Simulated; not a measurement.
# Step by step: formation energy of the neutral Sb_Si + V_Si in Si (diamond, Fd-3m)

This concerns the formation energy of the neutral Sb_Si + V_Si in Si (diamond, Fd-3m). Reaction: Sb (R-3m) + 62 Si (diamond) → cell A.

A: a supercell of 64 sites of Si (diamond, Fd-3m) with one empty Si site amid 3 Si and the Sb; Sb on a Si site (3 Si at 2.61 Å); the Sb and the empty site are 1.9 Å apart; an odd number of electrons; spin state with PBE: no moments.

Method: PAW, neutral cells at 0 K with nuclei at rest, on structures from PBE+D3(BJ). The program runs with its default PAW set. Other levels take these structures. The lattices are those relaxed with PBE+D3(BJ), so at other levels the solids can be strained, which adds to the spread. Larger cells are relaxed from a start prepared with the learned potential CHGNet till forces fall under 0.03 eV/Å, which some starts already meet. The PAW files were made for PBE and serve at the other functionals too. Space groups of crystals are read within 0.01 Å. The runs are scalar-relativistic, without spin-orbit coupling. Mesh and cell size may move defect energies by 0.1 eV or more. Cell A has symmetry R3m within 0.02 Å and got no random move, so less symmetric positions, which may lie lower, weren't tried. The state moves with the level: A has a net moment of 0.5 μB with r2SCAN+D4 and 0.0 μB with PBE.

Total energies of the cells in eV, at zero smearing width. They compare only within one column; the weights balance every element.

| cell | atoms | weight | r2SCAN+D4 | RPBE |
|---|---|---|---|---|
| A: Si:Sb_Si + V_Si | 63 | +1 | -46125.32892 | -46101.44264 |
| Sb (R-3m) | 2 | −1/2 | -12998.57270 | -12986.30524 |
| Si (diamond) | 64 | −31/32 | -40907.72420 | -40888.98718 |

r2SCAN+D4: (-46125.32892) − 1/2 × (-12998.57270) − 31/32 × (-40907.72420) = 3.315 eV.

RPBE: (-46101.44264) − 1/2 × (-12986.30524) − 31/32 × (-40888.98718) = 2.916 eV.
